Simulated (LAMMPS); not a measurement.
Surface tension of liquid Fe over temperature.

All values are model results, not measurements: classical MD, pair style meam, file AlSiMgCuFe.meam (LAMMPS).

| T (K) | surface tension | excess energy |
|---|---|---|
| 1810 | 0.74 ± 0.04 N/m | 0.94 J/m² |
| 2080 | 0.70 ± 0.05 N/m | 1.0 J/m² |
| 2440 | 0.72 ± 0.03 N/m | 1.0 J/m² |

Caution (row 1810): this liquid lies under the melting point of about 1950 K that MEAM AlSiMgCuFe.meam gives, so it is undercooled.

The ± values are statistical; the model's systematic error is not in them.
